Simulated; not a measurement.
Worked sum: energy of configuration A over configuration B

This concerns the energy of configuration A over configuration B. The value is E(A) − E(B).

A: a supercell of 216 sites of Si (diamond, Fd-3m) with two empty Si sites amid 4 Si; Si off the lattice sites (5 Si at 2.34–2.81 Å); two times Si off the lattice sites (4 Si at 2.32–2.60 Å); Si off the lattice sites (9 Si at 2.43–2.91 Å) and more; the closest two of these centres are 1.4 Å apart, the farthest 10.7 Å; spin state with PBE: run without spin.

B: a supercell of 216 sites of Si (diamond, Fd-3m) with one empty Si site amid 4 Si; two times Si off the lattice sites (9 Si at 2.53–2.87 Å); two times Si off the lattice sites (9 Si at 2.51–2.85 Å); the closest two of these centres are 1.5 Å apart, the farthest 2.5 Å; spin state with PBE: run without spin.

Method: PAW, neutral cells at 0 K with nuclei at rest, on structures from PBE. The program runs with its default PAW set. Other levels take these structures. The lattices are those relaxed with PBE, so at other levels the solids can be strained, which adds to the spread. Larger cells are relaxed from a start prepared with the learned potential CHGNet till forces fall under 0.03 eV/Å, which some starts already meet. A dispersion term (D3(BJ), or D4 for r2SCAN) was computed beside these levels and is taken off wherever the name lacks it. The PAW files were made for PBE and serve at the other functionals too. Space groups of crystals are read within 0.01 Å. Cell A has symmetry Cmm2 within 0.02 Å and got no random move, so less symmetric positions, which may lie lower, weren't tried. Cell B has symmetry Cmm2 within 0.02 Å and got no random move, so less symmetric positions, which may lie lower, weren't tried.

Total energies of the cells in eV, at zero smearing width. They compare only within one column; the weights balance every element.

```tsv
cell	atoms	weight	PBE	RPBE
A: Si:5 Si_i + 2 V_Si	219	+1	-139230.36418	-139907.03312
B: Si:4 Si_i + V_Si	219	−1	-139233.63226	-139910.37228
```

PBE: (-139230.36418) − (-139233.63226) = 3.268 eV.

RPBE: (-139907.03312) − (-139910.37228) = 3.339 eV.
